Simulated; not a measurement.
# Band gap (eV)

Cell A: LiCl (rock salt, Fm-3m), 2 atoms in the cell, k-point mesh 12×12×12 on the run's own vectors. Conventional cell: a = b = c = 5.1489 Å, α = β = γ = 90.00°.

Cell B: NaCl (rock salt, Fm-3m), 2 atoms in the cell, k-point mesh 10×10×10 on the run's own vectors. Conventional cell: a = b = c = 5.6924 Å, α = β = γ = 90.00°.

Cell C: AgCl (rock salt, Fm-3m), 2 atoms in the cell, k-point mesh 10×10×10 on the run's own vectors. Conventional cell: a = 5.6120 Å, b = 5.6120 Å, c = 5.6120 Å, α = 90.00°, β = 90.00°, γ = 90.00°.

Cell D: CuCl (zinc blende, F-43m), 2 atoms in the cell; spin state with PBE: run without spin, k-point mesh 12×12×12 on the run's own vectors. Conventional cell: a = b = c = 5.4241 Å, α = β = γ = 90.00°.

All numbers come from an electronic-structure code, plane waves with PAW, the program's default PAW set, cutoff 420 eV, 500 eV for r2SCAN. The structures are at rest with PBE; other levels are single points on them. HSE06 runs on coarser k-point meshes, which give the PBE gaps of the finer ones within 0.03 eV. Neutral cells; Fermi-Dirac smearing of at most 0.05 eV in the solids, energies taken to zero width. The lattices are those relaxed with PBE, so at other levels the solids can be strained, which adds to the spread. No Hubbard U is applied. The runs are scalar-relativistic, without spin-orbit coupling. A dispersion term ran beside these levels; it doesn't touch the electrons. Gaps are highest filled to lowest empty Kohn-Sham level on the run's k-point mesh, states of defects and surfaces included; edges off the mesh make the true gap smaller, and under 0.08 eV counts as none.

| cell | PBE | r2SCAN | HSE06 |
|---|---|---|---|
| A | 6.26 (direct) | 7.16 (direct) | 7.66 |
| B | 5.00 (direct) | 5.79 (direct) | ___ |
| C | 0.92 (indirect) | 1.48 (indirect) | ___ |
| D | 0.53 (direct) | 0.89 (direct) | ___ |

Problem. Complete the blanks.

Solution. 
- B, HSE06: 6.37
- C, HSE06: 2.43
- D, HSE06: 2.36
